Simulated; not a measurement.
Start of a relaxation of Ga(As,Bi) alloy cell Bi3Ga8As5 (zinc blende start), prepared with a machine-learned potential:

```xyz
16
Lattice="-0.0202 6.0077 6.0077 5.9875 0.0000 5.9875 5.9875 5.9875 0.0000" Properties=species:S:1:pos:R:3 pbc="T T T"
Ga    -0.1300     0.1071     0.1071
Ga     2.8867     3.1238     0.1071
Ga     2.8867     0.1071     3.1238
Ga     5.9605     3.0208     3.0208
Ga     0.1059     2.8878     2.8878
Ga     2.9922     5.9891     2.7521
Ga     2.9922     2.7521     5.9891
Ga     6.2293     5.9891     5.9891
As     1.5282     1.4656     1.4655
As     4.5134     4.4680     1.4949
As     4.5134     1.4949     4.4679
As     7.4864     4.4680     4.4679
Bi     1.4995     4.5422     4.5422
Bi     4.4391     7.4818     4.5422
Bi     4.4391     4.5422     7.4818
As     7.4320     7.5369     7.5369
```

All values below come from PBE (plane waves to 420 eV, PAW). No spin–orbit coupling. Its k-point mesh 4×4×4, Fermi–Dirac width 0.01 eV.

Held fixed: nothing of the cell; free forces relaxed under 0.03 eV/Å.

Question: What does it relax into, and how much energy is released?

Answer: The energy falls by 0.166 eV, and the end has space group R3m, which the start had and the run cannot lower.

```xyz
16
Lattice="-0.0146 6.0262 6.0262 6.0116 0.0000 6.0116 6.0116 6.0116 0.0000" Properties=species:S:1:pos:R:3 pbc="T T T"
Ga    -0.0892     0.0749     0.0749
Ga     2.9309     3.0950     0.0749
Ga     2.9309     0.0749     3.0950
Ga     5.9876     3.0298     3.0298
Ga     0.0922     2.9137     2.9137
Ga     3.0018     6.0156     2.8390
Ga     3.0018     2.8390     6.0156
Ga     6.1785     6.0156     6.0156
As     1.5133     1.4925     1.4925
As     4.4987     4.5187     1.4967
As     4.4987     1.4967     4.5187
As     7.5207     4.5187     4.5187
Bi     1.4942     4.5269     4.5269
Bi     4.4906     7.5233     4.5269
Bi     4.4906     4.5269     7.5233
As     7.5021     7.5270     7.5270
```
